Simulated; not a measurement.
Step 1 of the relaxation of Au interstitial started on S in monolayer 1H WS2, charge 0: positions (Å) and forces (eV/Å). Method: PBE, PAW (plane waves to 420 eV). 3×3×1 Γ-centred k-points, spin-polarised from a moment of 1 μB. The relaxation began from host sites, with small random moves. Other starts of this defect can end lower.

```
49
Lattice="12.7496 0.0000 0.0000 -6.3748 11.0415 0.0000 0.0000 0.0000 20.0000" Properties=species:S:1:pos:R:3:forces:R:3 pbc="T T T"
W     -0.0024     1.8366    10.0079   -0.1625   -0.1828   -0.5515
S      1.5555     0.8739    11.5722    0.4456    0.5066    0.2607
S      1.5949     0.9233     8.4205   -0.0008   -0.0552    0.1684
W     -1.5985     4.6080     9.9979   -0.2804   -0.0957   -0.4045
S     -0.0208     3.6860    11.5152    0.1222   -0.0730    0.9441
S      0.0017     3.6889     8.4262   -0.0274   -0.1351    0.0056
W     -3.1922     7.3614    10.0076    0.1573   -0.0081   -0.1464
S     -1.5999     6.4350    11.5682    0.0772    0.0699    0.0534
S     -1.5928     6.4354     8.4217   -0.1144    0.1334    0.0645
W     -4.7752    10.1146     9.9989    0.2034    0.0234   -0.0214
S     -3.1836     9.1732    11.6241    0.0036    0.3158   -0.6204
S     -3.1887     9.2073     8.4354    0.1244   -0.1000    0.0242
W      3.1889     1.8318    10.0027   -0.2887    0.1618    0.2428
S      4.8145     0.9698    11.5669   -0.4426   -0.5604    0.2357
S      4.7891     0.9170     8.4315   -0.0897    0.0399    0.0006
W      1.5887     4.5996    10.0074    0.1358    0.1694   -0.4636
S      3.1344     3.6839    11.5992    0.5362   -0.1222   -0.3138
S      3.1961     3.6791     8.4307   -0.1700   -0.0987    0.0819
W     -0.0018     7.3546     9.9939   -0.1259    0.2148    0.0817
S      1.5850     6.4431    11.5701    0.0229    0.0087    0.0672
S      1.5898     6.4477     8.4331    0.0372   -0.1306   -0.0944
W     -1.5905    10.1261    10.0069   -0.1951   -0.0186    0.2381
S     -0.0083     9.1979    11.5703    0.1420    0.0035   -0.0411
S      0.0007     9.2028     8.4200   -0.0849    0.0027    0.1598
W      6.3715     1.8458    10.0062    0.3590    0.1196   -0.4699
S      7.9600     0.9177    11.5695    0.0635    0.0216    0.0794
S      7.9660     0.9132     8.4237    0.0193    0.1576    0.1156
W      4.7785     4.5931     9.9957   -0.2659    0.1630    0.3808
S      6.3744     3.6878    11.5659   -0.0398   -0.0174    0.1338
S      6.3669     3.6822     8.4249    0.0737   -0.0341    0.0217
W      3.1786     7.3628     9.9999    0.1928   -0.0816   -0.0038
S      4.7773     6.4383    11.5789   -0.0266   -0.0075   -0.1641
S      4.7737     6.4370     8.4254   -0.0095    0.0076    0.0774
W      1.5903    10.1278     9.9947    0.0038   -0.2562    0.1097
S      3.1947     9.1982    11.5669   -0.1239    0.0575    0.0291
S      3.1816     9.2071     8.4252    0.0670   -0.0565    0.0513
W      9.5633     1.8381    10.0087   -0.4158    0.1544   -0.6560
S     11.1075     0.9048    11.5391    0.5554    0.1240    0.6472
S     11.1596     0.9190     8.4207   -0.0195    0.0430    0.1178
W      7.9670     4.5918    10.0010    0.0321    0.2115   -0.1206
S      9.5577     3.6849    11.5777    0.0547   -0.0537   -0.0299
S      9.5636     3.6770     8.4207   -0.0326   -0.0151    0.1594
W      6.3679     7.3567     9.9962    0.0425    0.0223    0.0816
S      7.9762     6.4423    11.5755   -0.2131   -0.0634   -0.0664
S      7.9607     6.4401     8.4333    0.0712   -0.0315   -0.0033
W      4.7897    10.1186     9.9996   -0.5856    0.1268   -0.6855
S      6.3624     9.2321    11.5212    0.1752   -0.5365    0.8214
S      6.3807     9.2053     8.4343    0.0083   -0.1060   -0.2300
Au     1.5958     0.9359    14.0390   -0.0118   -0.0189   -0.3678
```

The cell's energy here lies 0.21 eV above the relaxed end, reached after 4 steps.
